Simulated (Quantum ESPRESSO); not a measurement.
Output of a Quantum ESPRESSO run (abridged):

```
     Message from routine setup:
     using ibrav=0 with symmetry is DISCOURAGED, use correct ibrav instead
     G-vector sticks info
     --------------------
     sticks:   dense  smooth     PW     G-vecs:    dense   smooth      PW
     Sum        4687    4687   1261               250791   250791   34937

     bravais-lattice index     =            0
     lattice parameter (alat)  =      14.1395  a.u.
     unit-cell volume          =    2369.3784 (a.u.)^3
     number of atoms/cell      =           18
     number of atomic types    =            3
     number of electrons       =       258.00
     number of Kohn-Sham states=          155
     kinetic-energy cutoff     =      85.0000  Ry
     charge density cutoff     =     340.0000  Ry
     scf convergence threshold =      1.0E-10
     mixing beta               =       0.7000
     number of iterations used =            8  plain     mixing
     Exchange-correlation= PBESOL
                           (   1   4  10   8   0   0   0)

     crystal axes: (cart. coord. in units of alat)
               a(1) = (   1.000000   0.000000   0.000000 )
               a(2) = (  -0.500000   0.866025   0.000000 )
               a(3) = (   0.000000   0.000000   0.967840 )

     reciprocal axes: (cart. coord. in units 2 pi/alat)
               b(1) = (  1.000000  0.577350 -0.000000 )
               b(2) = (  0.000000  1.154701  0.000000 )
               b(3) = (  0.000000 -0.000000  1.033229 )

     ./Sc.upf
     Pseudo is Norm-conserving + core correction, Zval = 11.0
     Using radial grid of 1642 points,  6 beta functions with:

     ./Sn.upf
     Pseudo is Norm-conserving + core correction, Zval = 14.0
     Using radial grid of 1630 points,  8 beta functions with:

     ./Pd.upf
     Pseudo is Norm-conserving + core correction, Zval = 18.0
     Using radial grid of 1238 points,  6 beta functions with:

     atomic species   valence    mass     pseudopotential
   [... lines left out ...]
        13        Pd     tau(  13) = (  0.3333333  0.6666667  0.0318500  )
        14        Pd     tau(  14) = (  0.3333333  0.6666667  0.4681500  )
        15        Pd     tau(  15) = (  0.6666667  0.3333333  0.5318500  )
        16        Pd     tau(  16) = (  0.6666667  0.3333333  0.9681500  )
        17        Pd     tau(  17) = (  0.0000000  0.0000000  0.2500000  )
        18        Pd     tau(  18) = (  0.0000000  0.0000000  0.7500000  )

     number of k points=     6  Methfessel-Paxton smearing, width (Ry)=  0.0073
                       cart. coord. in units 2pi/alat
        k(    1) = (   0.0000000   0.0000000   0.0000000), wk =   0.0740741
        k(    2) = (   0.0000000   0.0000000   0.3444095), wk =   0.1481481
        k(    3) = (   0.0000000   0.3849002   0.0000000), wk =   0.4444444
        k(    4) = (   0.0000000   0.3849002   0.3444095), wk =   0.8888889
        k(    5) = (   0.3333333   0.5773503   0.0000000), wk =   0.1481481
        k(    6) = (   0.3333333   0.5773503   0.3444095), wk =   0.2962963

     Dense  grid:   250791 G-vectors     FFT dimensions: (  90,  90,  90)

     Initial potential from superposition of free atoms

     starting charge     257.9758, renormalised to     258.0000
     Self-consistent Calculation

     iteration #  1     ecut=    85.00 Ry     beta= 0.70
     Davidson diagonalization with overlap

---- Real-time Memory Report at c_bands before calling an iterative solver
           960 MiB given to the printing process from OS
           861 MiB allocation reported by mallinfo(arena+hblkhd)
------------------
     ethr =  1.00E-02,  avg # of iterations =  2.7

     total energy              =   -3132.56299848 Ry
     estimated scf accuracy    <      14.65644372 Ry

     iteration #  2     ecut=    85.00 Ry     beta= 0.70
     Davidson diagonalization with overlap

---- Real-time Memory Report at c_bands before calling an iterative solver
          1171 MiB given to the printing process from OS
           919 MiB allocation reported by mallinfo(arena+hblkhd)
------------------
     ethr =  5.68E-03,  avg # of iterations =  3.8

     total energy              =   -3140.07267341 Ry
     estimated scf accuracy    <      47.76242009 Ry

     iteration #  3     ecut=    85.00 Ry     beta= 0.70
   [... lines left out ...]
------------------
     ethr =  5.68E-03,  avg # of iterations =  2.2

     total energy              =   -3143.46649801 Ry
     estimated scf accuracy    <       5.76041487 Ry

   [... 10 blocks of this kind left out ...]

     iteration # 14     ecut=    85.00 Ry     beta= 0.70
     Davidson diagonalization with overlap

---- Real-time Memory Report at c_bands before calling an iterative solver
          1288 MiB given to the printing process from OS
           980 MiB allocation reported by mallinfo(arena+hblkhd)
------------------
     ethr =  3.06E-12,  avg # of iterations =  6.2

     total energy              =   -3143.36681955 Ry
     estimated scf accuracy    <          4.2E-10 Ry

     iteration # 15     ecut=    85.00 Ry     beta= 0.70
     Davidson diagonalization with overlap

---- Real-time Memory Report at c_bands before calling an iterative solver
          1288 MiB given to the printing process from OS
           980 MiB allocation reported by mallinfo(arena+hblkhd)
------------------
     ethr =  1.62E-13,  avg # of iterations =  3.8
     End of self-consistent calculation

          k = 0.0000 0.0000 0.0000 ( 31295 PWs)   bands (ev):

   -70.5010 -70.5007 -70.2187 -70.2187 -70.2175 -70.2175 -36.2870 -36.2780
   -36.2750 -36.2750 -36.2743 -36.2743 -36.0168 -36.0168 -36.0128 -36.0128
   -36.0107 -36.0107 -36.0102 -36.0102 -35.9243 -35.9195 -35.8961 -35.8960
   [... 17 lines left out ...]

     occupation numbers
     1.0000   1.0000   1.0000   1.0000   1.0000   1.0000   1.0000   1.0000
     1.0000   1.0000   1.0000   1.0000   1.0000   1.0000   1.0000   1.0000
     1.0000   1.0000   1.0000   1.0000   1.0000   1.0000   1.0000   1.0000
   [... 17 lines left out ...]

          k = 0.0000 0.0000 0.3444 ( 31390 PWs)   bands (ev):

   -70.5009 -70.5008 -70.2187 -70.2187 -70.2175 -70.2175 -36.2847 -36.2803
   -36.2748 -36.2748 -36.2745 -36.2745 -36.0157 -36.0157 -36.0136 -36.0136
   -36.0108 -36.0108 -36.0105 -36.0105 -35.9220 -35.9195 -35.8973 -35.8971
   [... 17 lines left out ...]

     occupation numbers
     1.0000   1.0000   1.0000   1.0000   1.0000   1.0000   1.0000   1.0000
     1.0000   1.0000   1.0000   1.0000   1.0000   1.0000   1.0000   1.0000
     1.0000   1.0000   1.0000   1.0000   1.0000   1.0000   1.0000   1.0000
   [... 17 lines left out ...]

   [... 4 blocks of this kind left out ...]

     the Fermi energy is    14.5487 ev

!    total energy              =   -3143.36681955 Ry
     estimated scf accuracy    <          3.8E-11 Ry
     smearing contrib. (-TS)   =       0.00049256 Ry
     internal energy E=F+TS    =   -3143.36731211 Ry

     The total energy is F=E-TS. E is the sum of the following terms:
     one-electron contribution =   -1134.09785083 Ry
     hartree contribution      =     710.09806611 Ry
     xc contribution           =    -605.07401637 Ry
     ewald contribution        =   -2114.29351102 Ry

     convergence has been achieved in  15 iterations

     Forces acting on atoms (cartesian axes, Ry/au):

     atom    1 type  1   force =    -0.00003608   -0.00141909    0.00000000
     atom    2 type  1   force =    -0.00121093    0.00074080    0.00000000
     atom    3 type  1   force =     0.00124701    0.00067829   -0.00000000
   [... lines left out ...]
     atom    6 type  1   force =    -0.00003608    0.00141909    0.00000000
     atom    7 type  2   force =     0.00274261   -0.00000000    0.00000000
     atom    8 type  2   force =    -0.00137130   -0.00237517    0.00000000
     atom    9 type  2   force =    -0.00137130    0.00237517   -0.00000000
     atom   10 type  2   force =     0.00274261   -0.00000000    0.00000000
     atom   11 type  2   force =    -0.00137130   -0.00237517    0.00000000
     atom   12 type  2   force =    -0.00137130    0.00237517    0.00000000
     atom   13 type  3   force =     0.00000000    0.00000000    0.00089202
     atom   14 type  3   force =     0.00000000    0.00000000   -0.00089202
     atom   15 type  3   force =    -0.00000000    0.00000000    0.00089202
     atom   16 type  3   force =    -0.00000000   -0.00000000   -0.00089202
     atom   17 type  3   force =     0.00000000    0.00000000    0.00000000
     atom   18 type  3   force =     0.00000000    0.00000000   -0.00000000

     Total force =     0.007772     Total SCF correction =     0.000024

          total   stress  (Ry/bohr**3)                   (kbar)     P=      -29.98
  -0.00019129   0.00000000   0.00000000          -28.14        0.00        0.00
   0.00000000  -0.00019129   0.00000000            0.00      -28.14        0.00
   0.00000000   0.00000000  -0.00022883            0.00        0.00      -33.66

   JOB DONE.
```

Task: Reconstruct the input of this run.

Result: Other spellings and defaults could give the same log, and not every line can be read from it. The input that was run (DFT, PBEsol, plane waves, PseudoDojo standard norm-conserving (PBESOL) pseudopotentials):

```fortran
&control
  calculation = 'scf'
  prefix = 'run'
  outdir = './tmp'
  pseudo_dir = './'
  verbosity = 'high'
  tprnfor = .true.
  tstress = .true.
/
&system
  ibrav = 0
  nat = 18
  ntyp = 3
  ecutwfc = 85
  occupations = 'smearing'
  smearing = 'mp'
  degauss = 0.0073499
/
&electrons
  conv_thr = 1e-10
/
ATOMIC_SPECIES
Sc    44.9559  Sc.upf
Sn   118.7100  Sn.upf
Pd   106.4200  Pd.upf
CELL_PARAMETERS angstrom
   7.4822898739     0.0000000000     0.0000000000
  -3.7411449369     6.4798531092     0.0000000000
   0.0000000000     0.0000000000     7.2416600000
ATOMIC_POSITIONS angstrom
Sc    2.9438321280    0.0942170642    1.8104150000
Sc    2.3508232440    3.8833111698    1.8104150000
Sc    5.9287794388    2.5023248752    1.8104150000
Sc   -1.3903216929    2.5965419394    5.4312450000
Sc    2.1876345019    3.9775282340    5.4312450000
Sc   -0.7973128090    6.3856360450    5.4312450000
Sn    5.4280271890    0.0000000000    0.0000000000
Sn    1.0271313424    1.7790436711    3.6208300000
Sn   -2.7140135945    4.7008094381    0.0000000000
Sn    5.4280271890    0.0000000000    3.6208300000
Sn    1.0271313424    1.7790436711    0.0000000000
Sn   -2.7140135945    4.7008094381    3.6208300000
Pd    0.0000000000    4.3199020728    0.2306468710
Pd    0.0000000000    4.3199020728    3.3901831290
Pd    3.7411449369    2.1599510364    3.8514768710
Pd    3.7411449369    2.1599510364    7.0110131290
Pd    0.0000000000    0.0000000000    1.8104150000
Pd    0.0000000000    0.0000000000    5.4312450000
K_POINTS automatic
3 3 3  0 0 0
```

The starting cell comes from a database of computed structures (which also holds hypothetical and non-ambient phases and stackings), without a prior relaxation at this level. Spin polarisation is off.
